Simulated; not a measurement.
Defect migration in KMgH3 (Pm-3m): H vacancy, charge state +1. All values below come from PBE, PAW (plane waves to 420 eV).

Settings: 135 host sites, the relaxed PBE lattice, the Γ point alone, smearing 0.01 eV, spin-restricted, no image-charge correction. No zero-point or tunnelling terms. The charge state is imposed; whether it is stable for some Fermi level was not computed. Forms of the defect that were not tried may lie lower.

Barriers: single points on a 2×2×2 k-point mesh shifted by half a step at the bands' geometries.

Relaxed starting cell (atoms counted from 1):

```
CELL_PARAMETERS angstrom
     12.07423     0.00000     0.00000
      0.00000    12.07423     0.00000
      0.00000     0.00000    12.07423
ATOMIC_POSITIONS crystal
  K  0.99443 0.99972 0.99438
  K  0.99435 0.99976 0.33865
  K  0.99944 0.99977 0.66639
  K  0.99692 0.33457 0.99701
  K  0.99706 0.33455 0.33594
  K  0.99987 0.33319 0.66649
  K  0.99699 0.66482 0.99690
  K  0.99690 0.66472 0.33610
  K  0.99984 0.66626 0.66644
  K  0.33836 0.99967 0.99441
  K  0.33847 0.99976 0.33857
  K  0.33354 0.99974 0.66647
  K  0.33588 0.33454 0.99702
  K  0.33578 0.33446 0.33593
  K  0.33305 0.33315 0.66649
  K  0.33581 0.66512 0.99698
  K  0.33590 0.66495 0.33593
  K  0.33309 0.66624 0.66643
  K  0.66650 0.99967 0.99942
  K  0.66647 0.99968 0.33353
  K  0.66639 0.99973 0.66641
  K  0.66641 0.33320 0.99988
  K  0.66641 0.33325 0.33309
  K  0.66639 0.33318 0.66650
  K  0.66648 0.66624 0.99985
  K  0.66646 0.66629 0.33299
  K  0.66642 0.66631 0.66642
  Mg 0.16633 0.18485 0.16650
  Mg 0.16653 0.16573 0.50003
  Mg 0.16642 0.16575 0.83282
  Mg 0.16645 0.49965 0.16647
  Mg 0.16652 0.49970 0.49918
  Mg 0.16649 0.49972 0.83384
  Mg 0.16630 0.81434 0.16646
  Mg 0.16650 0.83369 0.50001
  Mg 0.16636 0.83366 0.83276
  Mg 0.50000 0.16566 0.16648
  Mg 0.50038 0.16695 0.50036
  Mg 0.50029 0.16694 0.83262
  Mg 0.49898 0.49978 0.16645
  Mg 0.50038 0.49977 0.50042
  Mg 0.50037 0.49977 0.83252
  Mg 0.50002 0.83365 0.16642
  Mg 0.50023 0.83255 0.50030
  Mg 0.50025 0.83256 0.83254
  Mg 0.83281 0.16576 0.16657
  Mg 0.83262 0.16697 0.50036
  Mg 0.83261 0.16694 0.83261
  Mg 0.83383 0.49970 0.16642
  Mg 0.83243 0.49967 0.50044
  Mg 0.83245 0.49970 0.83247
  Mg 0.83307 0.83377 0.16650
  Mg 0.83264 0.83262 0.50032
  Mg 0.83259 0.83251 0.83254
  H  0.16642 0.99966 0.49873
  H  0.16634 0.99968 0.83413
  H  0.16677 0.33804 0.16655
  H  0.16652 0.33193 0.49711
  H  0.16661 0.33189 0.83611
  H  0.16580 0.66126 0.16665
  H  0.16651 0.66752 0.49689
  H  0.16640 0.66748 0.83592
  H  0.49886 0.99965 0.16647
  H  0.49926 0.99969 0.49922
  H  0.49912 0.99976 0.83365
  H  0.49660 0.33187 0.16645
  H  0.49975 0.33304 0.49963
  H  0.49953 0.33299 0.83336
  H  0.49698 0.66752 0.16640
  H  0.49958 0.66646 0.49971
  H  0.49962 0.66646 0.83314
  H  0.83424 0.99983 0.16653
  H  0.83388 0.99967 0.49910
  H  0.83389 0.99976 0.83378
  H  0.83607 0.33181 0.16645
  H  0.83320 0.33304 0.49970
  H  0.83318 0.33299 0.83336
  H  0.83625 0.66757 0.16638
  H  0.83333 0.66644 0.49954
  H  0.83319 0.66640 0.83331
  H  0.00563 0.15746 0.16692
  H  0.00027 0.16643 0.49841
  H  0.00027 0.16660 0.83442
  H  0.00029 0.49935 0.16637
  H  0.99979 0.49972 0.49936
  H  0.99978 0.49958 0.83362
  H  0.00550 0.84213 0.16659
  H  0.00032 0.83298 0.49820
  H  0.00020 0.83289 0.83435
  H  0.32723 0.15727 0.16650
  H  0.33281 0.16635 0.49867
  H  0.33266 0.16631 0.83465
  H  0.33255 0.49996 0.16648
  H  0.33309 0.49972 0.49946
  H  0.33307 0.49969 0.83351
  H  0.32746 0.84133 0.16609
  H  0.33265 0.83305 0.49845
  H  0.33260 0.83305 0.83455
  H  0.66646 0.16647 0.16637
  H  0.66645 0.16629 0.49962
  H  0.66646 0.16639 0.83343
  H  0.66644 0.49967 0.16640
  H  0.66643 0.49981 0.49990
  H  0.66640 0.49967 0.83301
  H  0.66654 0.83304 0.16656
  H  0.66642 0.83305 0.49953
  H  0.66648 0.83315 0.83312
  H  0.16631 0.15774 0.00550
  H  0.16672 0.15805 0.32779
  H  0.16655 0.16622 0.66651
  H  0.16648 0.49966 0.00031
  H  0.16647 0.49963 0.33267
  H  0.16644 0.49965 0.66649
  H  0.16632 0.84140 0.00541
  H  0.16667 0.84164 0.32737
  H  0.16646 0.83315 0.66639
  H  0.49826 0.16641 0.00034
  H  0.49826 0.16633 0.33259
  H  0.49974 0.16637 0.66655
  H  0.49932 0.49964 0.99979
  H  0.49938 0.49978 0.33309
  H  0.49986 0.49967 0.66649
  H  0.49849 0.83301 0.00018
  H  0.49814 0.83296 0.33259
  H  0.49956 0.83322 0.66646
  H  0.83491 0.16646 0.00039
  H  0.83454 0.16651 0.33268
  H  0.83314 0.16625 0.66646
  H  0.83345 0.49966 0.99983
  H  0.83350 0.49973 0.33305
  H  0.83297 0.49974 0.66644
  H  0.83466 0.83320 0.00028
  H  0.83466 0.83314 0.33261
  H  0.83321 0.83318 0.66640
```
Cell charge +1.

End state 1 differs by these moves (Å; atoms that move under 0.08 Å are left out):

```tsv
atom	element	Δx	Δy	Δz
10	K	-0.06	-0.06	0.00
11	K	-0.06	-0.07	0.00
28	Mg	-0.22	-0.22	0.00
34	Mg	0.01	0.22	0.00
37	Mg	0.22	0.01	0.00
57	H	0.10	-0.12	0.00
63	H	-0.09	0.07	0.00
66	H	-0.07	-0.06	0.00
81	H	-0.13	0.11	0.00
87	H	-0.06	-0.07	0.00
90	H	-1.84	-1.83	0.00
96	H	0.07	-0.09	0.00
108	H	0.11	0.11	0.00
109	H	0.11	0.10	-0.01
114	H	0.00	-0.09	-0.06
115	H	0.00	-0.09	0.06
117	H	-0.09	0.00	0.06
118	H	-0.08	0.00	-0.06
```

**Question.** Predict the forward and backward barriers to end state 1 from PBE, PAW.

**Answer.** forward 0.31 eV, backward 0.31 eV; at the saddle point atom 90 has neighbours Mg at 1.80 Å. The saddle point's order was not checked, and it lies on a symmetry element of the cell, where a band can be held.
